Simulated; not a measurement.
**Mg2Ge: biaxial strain +1.00 %, plane normal [001], relaxed out of plane**

Take Mg2Ge in the anti-fluorite structure (space group Fm-3m, No. 225; a = 6.421 Å) as the base. Axes: x, y, z lie along the cube axes.

The change: tensile biaxial strain of 1.00 % in the plane normal to [001], as in epitaxy on a mismatched substrate; the out-of-plane cell vector and the atoms relax.

Computed with plane-wave PAW DFT at the PBE level (unnamed code 420 eV), no SOC. Γ-centred 9×9×9 mesh, Fermi–Dirac width 0.05 eV.

Space group: I4/mmm (No. 139) (base Fm-3m (No. 225))
Energy relative to the base (free energy F): +1.6 meV/atom
Pressure (mean of the normal stresses, compression positive): -0.77 GPa (base 0.00 GPa)
Band gap: 0.10 eV (base 0.17 eV)
Gap character: indirect, Γ → M
Smallest direct gap: 0.82 eV (base 0.95 eV)
Electron mass: 0.54 mₑ along k, 0.19 mₑ across (at X) (base 0.55 mₑ along k, 0.19 mₑ across (at X))
Valence-band top at Γ (three highest levels, from the VBM): 0.00, -0.06, -0.06 eV (base 0.00, 0.00, 0.00 eV)
Out-of-plane strain: -0.38 %
Ratio −ε⊥/ε∥: 0.38
Mean in-plane stress (compression positive): -1.2 GPa

Final structure (turned so that z lies along the plane normal):

```
CELL_PARAMETERS angstrom
      4.58591     0.00000     0.00000
      0.00000     4.58591     0.00000
      2.29296    -2.29296     3.19828
ATOMIC_POSITIONS crystal
  Mg 0.75000 0.75000 0.50000
  Mg 0.25000 0.25000 0.50000
  Ge 0.00000 0.00000 0.00000
```

Cost of the whole job for the changed cell (relaxation, final SCF and bands): roughly 24 core-seconds.

Effective masses come from finite differences of ±0.01 Å⁻¹. Along k means along the line from Γ to the band edge. Stability against distortions was not tested. The zero or small gap of Mg2Ge can change with the level of theory. Labels are those of the standard path for the cell's own space group.
